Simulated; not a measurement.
We look at the energy of the reaction as written. Reaction: cell B + Si (diamond) → cell A + Ge (diamond). Negative: the products are lower in energy.

Cell A: a cell of 96 sites of Si (diamond, Fd-3m) with composition Si83Ge13, with 0 sites empty, 13 held by another element and 0 atoms off the sites; spin state with PBE: run without spin, k-point mesh 3×3×1.
```yaml
crystal:
  lattice:
    - [7.73533, 0.00000, 0.00000]
    - [0.00000, 7.73533, 0.00000]
    - [0.00000, 0.00000, 32.81824]
  atoms:
    - { symbol: Si, position: [0.99949, 0.99946, 0.99835] }
    - { symbol: Si, position: [0.00039, 0.50048, 0.99866] }
    - { symbol: Si, position: [0.50063, 0.99919, 0.99858] }
    - { symbol: Si, position: [0.49970, 0.50086, 0.99885] }
    - { symbol: Si, position: [0.24983, 0.99990, 0.03961] }
    - { symbol: Si, position: [0.24986, 0.50007, 0.04001] }
    - { symbol: Si, position: [0.75031, 0.99925, 0.03988] }
    - { symbol: Si, position: [0.75026, 0.50071, 0.03988] }
    - { symbol: Si, position: [0.24996, 0.24961, 0.08104] }
    - { symbol: Si, position: [0.24978, 0.75034, 0.08107] }
    - { symbol: Si, position: [0.75018, 0.25001, 0.08094] }
    - { symbol: Si, position: [0.75031, 0.74995, 0.08125] }
    - { symbol: Si, position: [0.99995, 0.24993, 0.12228] }
    - { symbol: Si, position: [0.00021, 0.75003, 0.12243] }
    - { symbol: Si, position: [0.50021, 0.24988, 0.12223] }
    - { symbol: Si, position: [0.49991, 0.75007, 0.12228] }
    - { symbol: Si, position: [0.99997, 0.00011, 0.16357] }
    - { symbol: Si, position: [0.00013, 0.49984, 0.16361] }
    - { symbol: Si, position: [0.50019, 0.99994, 0.16349] }
    - { symbol: Si, position: [0.50003, 0.49999, 0.16349] }
    - { symbol: Si, position: [0.25020, 0.99998, 0.20469] }
    - { symbol: Si, position: [0.25030, 0.49994, 0.20481] }
    - { symbol: Si, position: [0.74997, 0.99985, 0.20479] }
    - { symbol: Si, position: [0.74988, 0.50006, 0.20482] }
    - { symbol: Si, position: [0.25049, 0.24965, 0.24593] }
    - { symbol: Si, position: [0.25010, 0.75026, 0.24599] }
    - { symbol: Si, position: [0.74972, 0.24981, 0.24600] }
    - { symbol: Si, position: [0.75013, 0.75009, 0.24613] }
    - { symbol: Si, position: [0.00029, 0.24973, 0.28698] }
    - { symbol: Si, position: [0.00045, 0.75016, 0.28734] }
    - { symbol: Si, position: [0.49994, 0.24943, 0.28734] }
    - { symbol: Si, position: [0.49980, 0.75046, 0.28731] }
    - { symbol: Si, position: [0.00033, 0.00079, 0.32848] }
    - { symbol: Si, position: [0.00067, 0.49910, 0.32825] }
    - { symbol: Si, position: [0.49993, 0.99987, 0.32885] }
    - { symbol: Si, position: [0.49958, 0.50002, 0.32832] }
    - { symbol: Si, position: [0.24937, 0.00077, 0.37010] }
    - { symbol: Si, position: [0.25009, 0.49905, 0.36971] }
    - { symbol: Si, position: [0.75091, 0.00038, 0.36988] }
    - { symbol: Si, position: [0.75018, 0.49945, 0.36916] }
    - { symbol: Si, position: [0.25064, 0.25067, 0.41164] }
    - { symbol: Si, position: [0.24690, 0.74914, 0.41068] }
    - { symbol: Si, position: [0.74973, 0.25147, 0.41090] }
    - { symbol: Si, position: [0.75349, 0.74836, 0.41034] }
    - { symbol: Si, position: [0.99862, 0.25410, 0.45218] }
    - { symbol: Si, position: [0.99954, 0.74569, 0.45231] }
    - { symbol: Si, position: [0.50179, 0.25105, 0.45290] }
    - { symbol: Ge, position: [0.50083, 0.74897, 0.45269] }
    - { symbol: Ge, position: [0.99583, 0.00029, 0.49407] }
    - { symbol: Si, position: [0.99905, 0.49942, 0.49471] }
    - { symbol: Si, position: [0.50439, 0.00319, 0.49426] }
    - { symbol: Si, position: [0.50103, 0.49686, 0.49532] }
    - { symbol: Ge, position: [0.25459, 0.00364, 0.53667] }
    - { symbol: Si, position: [0.24989, 0.49657, 0.53581] }
    - { symbol: Si, position: [0.74577, 0.99963, 0.53724] }
    - { symbol: Si, position: [0.75000, 0.50030, 0.53683] }
    - { symbol: Si, position: [0.25362, 0.25484, 0.57875] }
    - { symbol: Ge, position: [0.25111, 0.74522, 0.57934] }
    - { symbol: Si, position: [0.74613, 0.25010, 0.57790] }
    - { symbol: Si, position: [0.74832, 0.75004, 0.57878] }
    - { symbol: Ge, position: [0.99890, 0.24792, 0.62006] }
    - { symbol: Si, position: [0.99589, 0.75255, 0.62057] }
    - { symbol: Si, position: [0.50091, 0.25229, 0.62048] }
    - { symbol: Si, position: [0.50366, 0.74817, 0.62169] }
    - { symbol: Si, position: [0.00208, 0.99696, 0.66257] }
    - { symbol: Ge, position: [0.99718, 0.50382, 0.66377] }
    - { symbol: Si, position: [0.49756, 0.00152, 0.66159] }
    - { symbol: Si, position: [0.50241, 0.49885, 0.66308] }
    - { symbol: Si, position: [0.25095, 0.00192, 0.70365] }
    - { symbol: Si, position: [0.25420, 0.49784, 0.70433] }
    - { symbol: Ge, position: [0.74861, 0.99993, 0.70479] }
    - { symbol: Si, position: [0.74524, 0.50016, 0.70629] }
    - { symbol: Si, position: [0.24835, 0.24995, 0.74545] }
    - { symbol: Ge, position: [0.25269, 0.74984, 0.74676] }
    - { symbol: Si, position: [0.75115, 0.25228, 0.74728] }
    - { symbol: Si, position: [0.74667, 0.74783, 0.74774] }
    - { symbol: Si, position: [0.00172, 0.25119, 0.78736] }
    - { symbol: Si, position: [0.99666, 0.74891, 0.78791] }
    - { symbol: Ge, position: [0.49780, 0.25013, 0.78948] }
    - { symbol: Si, position: [0.50264, 0.74969, 0.79041] }
    - { symbol: Ge, position: [0.00276, 0.00009, 0.83002] }
    - { symbol: Ge, position: [0.99964, 0.49997, 0.83108] }
    - { symbol: Si, position: [0.49754, 0.99680, 0.83164] }
    - { symbol: Si, position: [0.50025, 0.50300, 0.83231] }
    - { symbol: Si, position: [0.25219, 0.99584, 0.87321] }
    - { symbol: Si, position: [0.25248, 0.50411, 0.87342] }
    - { symbol: Ge, position: [0.74776, 0.00065, 0.87429] }
    - { symbol: Si, position: [0.74743, 0.49961, 0.87420] }
    - { symbol: Ge, position: [0.25075, 0.24985, 0.91522] }
    - { symbol: Si, position: [0.25013, 0.75009, 0.91542] }
    - { symbol: Si, position: [0.74905, 0.25381, 0.91641] }
    - { symbol: Si, position: [0.74997, 0.74640, 0.91612] }
    - { symbol: Si, position: [0.99745, 0.25063, 0.95760] }
    - { symbol: Si, position: [0.00047, 0.74932, 0.95699] }
    - { symbol: Si, position: [0.50240, 0.25061, 0.95804] }
    - { symbol: Si, position: [0.49960, 0.74946, 0.95709] }
```

Cell B: a cell of 96 sites of Si (diamond, Fd-3m) with composition Si82Ge14, with 0 sites empty, 14 held by another element and 0 atoms off the sites; spin state with PBE: run without spin, k-point mesh 3×3×1.
```yaml
crystal:
  lattice:
    - [7.73533, 0.00000, 0.00000]
    - [0.00000, 7.73533, 0.00000]
    - [0.00000, 0.00000, 32.81824]
  atoms:
    - { symbol: Si, position: [0.99978, 0.99832, 0.99726] }
    - { symbol: Si, position: [0.99867, 0.50140, 0.99807] }
    - { symbol: Si, position: [0.50025, 0.00119, 0.99830] }
    - { symbol: Si, position: [0.50137, 0.49854, 0.99866] }
    - { symbol: Si, position: [0.24910, 0.99939, 0.03895] }
    - { symbol: Si, position: [0.24955, 0.50041, 0.03912] }
    - { symbol: Si, position: [0.75095, 0.99918, 0.03907] }
    - { symbol: Si, position: [0.75053, 0.50067, 0.03974] }
    - { symbol: Si, position: [0.24933, 0.24973, 0.08018] }
    - { symbol: Si, position: [0.24998, 0.75009, 0.08041] }
    - { symbol: Si, position: [0.75079, 0.24929, 0.08039] }
    - { symbol: Si, position: [0.75013, 0.75059, 0.08071] }
    - { symbol: Si, position: [0.00028, 0.24978, 0.12167] }
    - { symbol: Si, position: [0.00034, 0.75014, 0.12172] }
    - { symbol: Si, position: [0.49986, 0.24963, 0.12136] }
    - { symbol: Si, position: [0.49978, 0.75028, 0.12171] }
    - { symbol: Si, position: [0.00029, 0.00005, 0.16288] }
    - { symbol: Si, position: [0.00018, 0.49989, 0.16281] }
    - { symbol: Si, position: [0.49991, 0.00035, 0.16284] }
    - { symbol: Si, position: [0.50001, 0.49958, 0.16272] }
    - { symbol: Si, position: [0.25004, 0.00016, 0.20406] }
    - { symbol: Si, position: [0.25008, 0.49984, 0.20401] }
    - { symbol: Si, position: [0.75018, 0.00020, 0.20401] }
    - { symbol: Si, position: [0.75014, 0.49981, 0.20397] }
    - { symbol: Si, position: [0.24984, 0.24994, 0.24526] }
    - { symbol: Si, position: [0.25001, 0.75007, 0.24517] }
    - { symbol: Si, position: [0.75042, 0.25005, 0.24529] }
    - { symbol: Si, position: [0.75027, 0.74997, 0.24514] }
    - { symbol: Si, position: [0.00028, 0.24989, 0.28664] }
    - { symbol: Si, position: [0.00014, 0.75013, 0.28646] }
    - { symbol: Si, position: [0.49999, 0.24992, 0.28632] }
    - { symbol: Si, position: [0.50016, 0.75010, 0.28624] }
    - { symbol: Si, position: [0.00003, 0.99969, 0.32790] }
    - { symbol: Si, position: [0.00046, 0.50035, 0.32773] }
    - { symbol: Si, position: [0.50023, 0.99989, 0.32747] }
    - { symbol: Si, position: [0.49978, 0.50014, 0.32735] }
    - { symbol: Si, position: [0.25110, 0.99949, 0.36887] }
    - { symbol: Si, position: [0.25097, 0.50059, 0.36888] }
    - { symbol: Si, position: [0.74918, 0.99995, 0.36896] }
    - { symbol: Si, position: [0.74928, 0.50011, 0.36851] }
    - { symbol: Si, position: [0.25146, 0.25001, 0.40985] }
    - { symbol: Si, position: [0.25185, 0.75007, 0.41038] }
    - { symbol: Si, position: [0.74902, 0.25107, 0.40988] }
    - { symbol: Si, position: [0.74852, 0.74900, 0.40994] }
    - { symbol: Si, position: [0.00040, 0.25070, 0.45019] }
    - { symbol: Si, position: [0.99931, 0.74937, 0.45038] }
    - { symbol: Si, position: [0.50010, 0.25105, 0.45161] }
    - { symbol: Si, position: [0.50113, 0.74906, 0.45223] }
    - { symbol: Ge, position: [0.99640, 0.00033, 0.49271] }
    - { symbol: Ge, position: [0.00082, 0.49976, 0.49339] }
    - { symbol: Si, position: [0.50357, 0.00134, 0.49268] }
    - { symbol: Si, position: [0.49964, 0.49875, 0.49379] }
    - { symbol: Ge, position: [0.25425, 0.00001, 0.53573] }
    - { symbol: Si, position: [0.25313, 0.49991, 0.53611] }
    - { symbol: Si, position: [0.74602, 0.00419, 0.53546] }
    - { symbol: Si, position: [0.74724, 0.49597, 0.53535] }
    - { symbol: Si, position: [0.25001, 0.25282, 0.57779] }
    - { symbol: Si, position: [0.25384, 0.74717, 0.57774] }
    - { symbol: Si, position: [0.74970, 0.25048, 0.57768] }
    - { symbol: Ge, position: [0.74564, 0.74973, 0.57715] }
    - { symbol: Si, position: [0.00083, 0.24944, 0.61923] }
    - { symbol: Ge, position: [0.00350, 0.75107, 0.62050] }
    - { symbol: Si, position: [0.49885, 0.25336, 0.61862] }
    - { symbol: Si, position: [0.49626, 0.74693, 0.62018] }
    - { symbol: Si, position: [0.00116, 0.00557, 0.66256] }
    - { symbol: Si, position: [0.00425, 0.49492, 0.66131] }
    - { symbol: Ge, position: [0.49860, 0.00252, 0.66170] }
    - { symbol: Si, position: [0.49536, 0.49772, 0.66091] }
    - { symbol: Si, position: [0.24739, 0.00252, 0.70476] }
    - { symbol: Si, position: [0.24987, 0.49744, 0.70351] }
    - { symbol: Si, position: [0.75237, 0.00532, 0.70375] }
    - { symbol: Ge, position: [0.74974, 0.49432, 0.70239] }
    - { symbol: Si, position: [0.24945, 0.25135, 0.74629] }
    - { symbol: Si, position: [0.25158, 0.74864, 0.74454] }
    - { symbol: Si, position: [0.74993, 0.24837, 0.74650] }
    - { symbol: Ge, position: [0.74776, 0.75169, 0.74509] }
    - { symbol: Si, position: [0.99960, 0.25102, 0.78787] }
    - { symbol: Ge, position: [0.00391, 0.74914, 0.78836] }
    - { symbol: Si, position: [0.49978, 0.25345, 0.78737] }
    - { symbol: Si, position: [0.49581, 0.74613, 0.78689] }
    - { symbol: Si, position: [0.99774, 0.00407, 0.82962] }
    - { symbol: Si, position: [0.00035, 0.49606, 0.83042] }
    - { symbol: Ge, position: [0.50181, 0.99870, 0.82897] }
    - { symbol: Si, position: [0.49927, 0.50087, 0.82941] }
    - { symbol: Ge, position: [0.24612, 0.99884, 0.87248] }
    - { symbol: Si, position: [0.25033, 0.50143, 0.87134] }
    - { symbol: Si, position: [0.75317, 0.99750, 0.87154] }
    - { symbol: Si, position: [0.74938, 0.50231, 0.87094] }
    - { symbol: Ge, position: [0.25073, 0.25526, 0.91561] }
    - { symbol: Si, position: [0.24592, 0.74539, 0.91377] }
    - { symbol: Ge, position: [0.74936, 0.25044, 0.91401] }
    - { symbol: Si, position: [0.75407, 0.74927, 0.91278] }
    - { symbol: Si, position: [0.99848, 0.25151, 0.95740] }
    - { symbol: Si, position: [0.99907, 0.74813, 0.95556] }
    - { symbol: Si, position: [0.50164, 0.25054, 0.95777] }
    - { symbol: Ge, position: [0.50088, 0.74919, 0.95537] }
```

Reference: Ge (diamond, Fd-3m), 2 atoms in the cell, k-point mesh 10×10×10 on the run's own vectors. Conventional cell: a = b = c = 5.762 Å, α = β = γ = 90.00°.

Reference: Si (diamond, Fd-3m), 96 atoms in the cell, the relaxed perfect crystal repeated, atoms not moved again, k-point mesh 3×3×1 on the run's own vectors.

All numbers come from an electronic-structure code, plane waves with PAW, its PAW set soft_1, cutoff 420 eV, 500 eV for r2SCAN. The structures are at rest with PBE, within the held lattices; other levels are single points on them. Neutral cells; Fermi-Dirac smearing of at most 0.05 eV in the solids, energies taken to zero width. Cells A and B are held at the lattice of pure Si, so their Ge-bearing layers are strained; they also differ in where the Ge atoms sit, not only in their number, and the reaction energy holds both effects. The lattices of Si and Ge are those relaxed with PBE, so at other levels these solids can be strained too, which adds to the spread. Larger cells are relaxed from a start prepared with the learned potential CHGNet, on a coarser mesh till forces fall under 0.03 eV/Å, which some starts already meet. A dispersion term (D3(BJ), or D4 for r2SCAN) was computed beside these levels and is taken off wherever the name lacks it. Space groups of crystals are read within 0.01 Å. Nuclei at rest; no vibrational terms. No structure search was made; lower ones may exist. No correction for cell size.

Problem. What value does PBE give?

Solution. -0.10 eV, for cell B + Si (diamond) → cell A + Ge (diamond).

Problem. List the value at the remaining levels and say how far they part.

Solution. 
```
Functional  value (eV)  less PBE
----------  ----------  --------
r2SCAN           -0.04      0.06
```

The levels shown span 0.06 eV, from PBE (-0.10) to r2SCAN (-0.04).
